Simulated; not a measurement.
# Input and output of a self-consistent single point for the (001) slab of TiN (cut from a parent of space group no. 225; 8 atoms in the cell) (unnamed code)

Computed with PBEsol, default PAW files made with PBE (plane waves; the unnamed code).

This input was run:

Unnamed-code input:
```yaml
crystal:
  lattice:
    - [3.013123, 0.000000, 0.000000]
    - [-3.013123, 3.013123, 0.000000]
    - [0.000000, 0.000000, 20.391813]
  atoms:
    - { symbol: N, position: [1.000000, 0.500000, 0.447758] }
    - { symbol: N, position: [0.000000, 0.000000, 0.343275] }
    - { symbol: N, position: [1.000000, 0.500000, 0.656725] }
    - { symbol: N, position: [0.000000, 0.000000, 0.552242] }
    - { symbol: Ti, position: [0.000000, 0.000000, 0.447758] }
    - { symbol: Ti, position: [1.000000, 0.500000, 0.343275] }
    - { symbol: Ti, position: [0.000000, 0.000000, 0.656725] }
    - { symbol: Ti, position: [1.000000, 0.500000, 0.552242] }
basis:
  ecutwfc: 30.9 Ry
kpoints:
  mp_grid: { grid: [12, 12, 1] }
hamiltonian:
  xc: pbesol
  pseudopotentials: { kind: paw }
scf:
  occupations: { method: fermi_dirac, width: 0.0073 Ry }
output:
  forces: true
  eigenvalues: true
  stress: true
```

Log, with long lists cut:

```
WARN dft: RAYON_NUM_THREADS=1 ignored (pool sized by the plan → 1); use --threads N
Pseudopotentials: kind: paw
Pseudopotential: N, paw, valence charge 5
Pseudopotential: Ti, paw, valence charge 12
Crystal: 8 atoms, lattice volume = 185.135 Å³
Basis set: ecut = 420.4159175005146 eV, 3565 PW (Γ), exchange–correlation on 48×60×288 points (8 copies of the dense FFT grid, shifted against one another)
Bands: 42, of which v1, the nominal top of the filled ones, is band 34 counted from 1 (33 counted from 0)
Symmetry: 16 space group operations
Space group: P4/nmm (ITA 129), of the structure as read, at distance tolerance 5.7e-5 Å
k-points: 28 of 144
PAW frozen core: N, regenerated for the run's functional, and the local potential with it
PAW frozen core: Ti, regenerated for the run's functional, and the local potential with it
Initial density: superposition of atomic densities (neutral atoms: chi_scale 0, normalization atom), corrected by the library's trained network
Initial wavefunctions: pseudopotential atomic-orbital guess
Eigensolver: davidson
Functional: x = pbesol(κ = 0.804, μ = 0.12345679012345678), c = pbesol(β = 0.046)
SCF iter   1: F=—  HF=-11422.675683 eV  |F-HF|=—  |Δ(HF+E_count)|=         —  Δρ=1.06e-2  dr2=3.94e-1  ethr=1.77e-3  ⟨swp⟩=6.6  Hψ=5151  notcnv=0
all-band conjugate gradients solve this SCF's bands
preconditioner: auto → LDOS
SCF iter   2: F=—  HF=-11422.647053 eV  |F-HF|=—  |Δ(HF+E_count)|=   2.86e-2  Δρ=6.86e-3  dr2=7.56e-2  ethr=5.79e-4  ⟨swp⟩=2.1  Hψ=2130  notcnv=0
SCF iter   3: F=—  HF=-11422.631283 eV  |F-HF|=—  |Δ(HF+E_count)|=   1.58e-2  Δρ=1.38e-3  dr2=7.53e-3  ethr=1.11e-4  ⟨swp⟩=2.0  Hψ=1892  notcnv=0
SCF iter   4: F=—  HF=-11422.630609 eV  |F-HF|=—  |Δ(HF+E_count)|=   6.74e-4  Δρ=2.58e-4  dr2=3.04e-4  ethr=1.11e-5  ⟨swp⟩=2.2  Hψ=1711  notcnv=0
SCF iter   5: F=—  HF=-11422.630622 eV  |F-HF|=—  |Δ(HF+E_count)|=   1.36e-5  Δρ=7.81e-5  dr2=3.29e-5  ethr=4.47e-7  ⟨swp⟩=2.2  Hψ=1661  notcnv=0
SCF iter   6: F=—  HF=-11422.630841 eV  |F-HF|=—  |Δ(HF+E_count)|=   2.19e-4  Δρ=3.89e-5  dr2=8.49e-6  ethr=4.84e-8  ⟨swp⟩=2.8  Hψ=2196  notcnv=0
SCF iter   7: F=—  HF=-11422.630841 eV  |F-HF|=—  |Δ(HF+E_count)|=   5.76e-7  Δρ=2.69e-5  dr2=1.57e-6  ethr=1.25e-8  ⟨swp⟩=2.2  Hψ=1833  notcnv=0
SCF iter   8: F=-11422.630840 eV  HF=-11422.630840 eV  |F-HF|=2.09e-8  |Δ(HF+E_count)|=   3.29e-7  Δρ=3.69e-6  dr2=6.16e-8  ethr=1.47e-10  ⟨swp⟩=7.8  Hψ=6067  notcnv=0
SCF 1 converged in 8 iterations: F = -11422.630840 eV  dr2 = 6.16e-8
SCF converged after 8 iterations
Free energy (F): -11422.630840 eV
Harris-Foulkes:  -11422.630840 eV  (|F-HF|=2.09e-8)
Internal energy: -11422.467998 eV  (E = F + TS)
E sigma→0 (E₀):  -11422.549419 eV
Entropy (-TS):   -0.162842 eV (-20.355 meV/atom)
Fermi energy:    5.450174 eV
--- Per-component energies (eV) ---
  E_band       = -1143.862422
  E_kinetic    = 1608.344694
  E_local      = -57867.752890  (includes V_loc(G=0)·N_el)
  E_nonlocal   = 211.477413
  E_hartree    = 28225.190820
  E_xc         = -628.099186
  E_vxc        = -794.490431  (∫ρ·V_xc dr)
  E_paw        = -4575.283275  (= ΣΔE_a)
  E_vpaw       = -751.770801  (= ΣTr[D̂ρ^β])
  E_aug_tail   = 0.000693  (compensation charges beyond the density's cutoff)
  E_ewald      = 21602.983802
  E_core_change = 0.669933  (= ΣΔE_core)
  E_smearing   = -0.162842  (= −TS)
  E_closure    = -0.000000  (closes the sum)
  Σ components = -11422.630840   (vs F -11422.630840, Δ=0.00e0)
--- Forces (eV/Å), atoms counted from 1 ---
  atom   1  N      0.00000000     0.00000000    -0.74252714
  atom   2  N     -0.00000000     0.00000000    -0.85420649
  atom   3  N      0.00000000     0.00000000     0.85420649
  atom   4  N      0.00000000     0.00000000     0.74252714
  atom   5  Ti    -0.00000000     0.00000000    -0.09130177
  atom   6  Ti     0.00000000    -0.00000000     2.18112978
  atom   7  Ti     0.00000000    -0.00000000    -2.18112978
  atom   8  Ti     0.00000000     0.00000000     0.09130177
  max |Σ_I F_I| component: 4.16e-17 eV/Å
--- Stress (GPa, compression-positive) ---
       -9.089926       0.000000       0.000000
        0.000000      -9.089926      -0.000000
        0.000000      -0.000000      -5.803994
  P = ⅓ Tr σ = -7.9946 GPa (-79.946 kbar)
  The stress holds the Pulay correction. Without it, at fixed plane waves, as pw.x and ABINIT print it: P = -8.1978 GPa
--- Band table (eV; the first three rows and the last of 28) ---
  k-point 0: bands = ["-52.1769", "-52.1747", "-52.0366", "-51.9762", "-28.7439", "-28.7046", "-28.4781", "-28.3975", "-28.3975", "-28.3756", "-28.3756", "-28.2953", "-28.2953", "-28.2540", "-28.2162", "-28.2162", "-11.1999", "-10.4501", "-9.8316", [...]
  k-point 1: bands = ["-52.1743", "-52.1723", "-52.0339", "-51.9754", "-28.7377", "-28.7060", "-28.5003", "-28.4180", "-28.3923", "-28.3790", "-28.3718", "-28.3333", "-28.2928", "-28.2379", "-28.2356", "-28.2157", "-11.1131", "-10.3731", "-9.7671", [...]
  k-point 2: bands = ["-52.1674", "-52.1659", "-52.0263", "-51.9736", "-28.7211", "-28.7132", "-28.5600", "-28.4758", "-28.3982", "-28.3975", "-28.3778", "-28.3613", "-28.2860", "-28.2781", "-28.2287", "-28.2148", "-10.8653", "-10.1568", "-9.5865", [...]
  k-point 27: bands = ["-52.1096", "-52.1096", "-51.9498", "-51.9498", "-28.6991", "-28.6991", "-28.6463", "-28.6463", "-28.6011", "-28.6011", "-28.5395", "-28.5395", "-28.4305", "-28.4305", "-28.3681", "-28.3681", "-9.9218", "-9.9218", "-9.2049", [...]
```

The run converged in 8 iterations.

The starting cell has typed, rounded lattice constants, without a prior relaxation at this level. The slab is cut from that crystal, and its faces are unrelaxed. Its lattice was rescaled by up to half a per cent. Spin polarisation is off, so a magnetic state, if there is one, cannot be reached. Forces in this geometry exceed 1 eV/Å.
